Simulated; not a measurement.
A structure of (Sn)7/(AgI)7 zinc blende (110) superlattice on Sn (AgI held in this type, which need not be the stable form) (the substrate's cell is 0.1 % off cubic on its mesh, so the two in-plane strains differ) off equilibrium:

```yaml
crystal:
  lattice:
    - [4.71039, 0.00000, 0.00000]
    - [0.00000, 6.65201, 0.00000]
    - [0.00000, 0.00000, 32.93060]
  atoms:
    - { symbol: Sn, position: [0.00000, 0.00000, 0.00000] }
    - { symbol: Sn, position: [0.50000, 0.25000, 0.00000] }
    - { symbol: Sn, position: [0.50000, 0.50000, 0.07152] }
    - { symbol: Sn, position: [0.00000, 0.75000, 0.07152] }
    - { symbol: Sn, position: [0.00000, 0.00000, 0.14304] }
    - { symbol: Sn, position: [0.50000, 0.25000, 0.14304] }
    - { symbol: Sn, position: [0.50000, 0.50000, 0.21456] }
    - { symbol: Sn, position: [0.00000, 0.75000, 0.21456] }
    - { symbol: Sn, position: [0.00000, 0.00000, 0.28608] }
    - { symbol: Sn, position: [0.50000, 0.25000, 0.28608] }
    - { symbol: Sn, position: [0.50000, 0.50000, 0.35760] }
    - { symbol: Sn, position: [0.00000, 0.75000, 0.35760] }
    - { symbol: Sn, position: [0.00000, 0.00000, 0.42912] }
    - { symbol: Sn, position: [0.50000, 0.25000, 0.42912] }
    - { symbol: Ag, position: [0.50000, 0.50000, 0.50055] }
    - { symbol: I, position: [0.00000, 0.75000, 0.50055] }
    - { symbol: Ag, position: [0.00000, 0.00000, 0.57189] }
    - { symbol: I, position: [0.50000, 0.25000, 0.57189] }
    - { symbol: Ag, position: [0.50000, 0.50000, 0.64322] }
    - { symbol: I, position: [0.00000, 0.75000, 0.64322] }
    - { symbol: Ag, position: [0.00000, 0.00000, 0.71456] }
    - { symbol: I, position: [0.50000, 0.25000, 0.71456] }
    - { symbol: Ag, position: [0.50000, 0.50000, 0.78590] }
    - { symbol: I, position: [0.00000, 0.75000, 0.78590] }
    - { symbol: Ag, position: [0.00000, 0.00000, 0.85723] }
    - { symbol: I, position: [0.50000, 0.25000, 0.85723] }
    - { symbol: Ag, position: [0.50000, 0.50000, 0.92857] }
    - { symbol: I, position: [0.00000, 0.75000, 0.92857] }
```

The numbers are results of PBE (plane waves to 420 eV, PAW), not measurements. Spin–orbit coupling is left out. Its k-point mesh 7×5×1, Fermi–Dirac width 0.01 eV.

Question: What forces act on the atoms (eV/Å, in the order given), and what is the pressure?

Answer: 
| atom | Fx | Fy | Fz |
|---|---|---|---|
| Sn1 | 0.000 | 0.493 | 0.918 |
| Sn2 | 0.000 | 0.443 | -0.996 |
| Sn3 | 0.000 | -0.283 | 0.182 |
| Sn4 | 0.000 | -0.282 | -0.173 |
| Sn5 | 0.000 | 0.121 | 0.032 |
| Sn6 | 0.000 | 0.108 | -0.030 |
| Sn7 | 0.000 | -0.127 | 0.000 |
| Sn8 | 0.000 | -0.101 | 0.000 |
| Sn9 | 0.000 | 0.121 | -0.032 |
| Sn10 | 0.000 | 0.108 | 0.030 |
| Sn11 | 0.000 | -0.283 | -0.182 |
| Sn12 | 0.000 | -0.282 | 0.173 |
| Sn13 | 0.000 | 0.493 | -0.918 |
| Sn14 | 0.000 | 0.443 | 0.996 |
| Ag15 | 0.000 | -0.529 | -0.587 |
| I16 | 0.000 | -0.009 | 0.402 |
| Ag17 | 0.000 | 0.072 | 0.061 |
| I18 | 0.000 | 0.000 | 0.148 |
| Ag19 | 0.000 | -0.022 | -0.007 |
| I20 | 0.000 | -0.005 | -0.030 |
| Ag21 | 0.000 | 0.026 | 0.000 |
| I22 | 0.000 | -0.017 | 0.000 |
| Ag23 | 0.000 | -0.022 | 0.007 |
| I24 | 0.000 | -0.005 | 0.030 |
| Ag25 | 0.000 | 0.072 | -0.061 |
| I26 | 0.000 | 0.000 | -0.148 |
| Ag27 | 0.000 | -0.529 | 0.587 |
| I28 | 0.000 | -0.009 | -0.402 |

Pressure: 0.09 GPa.
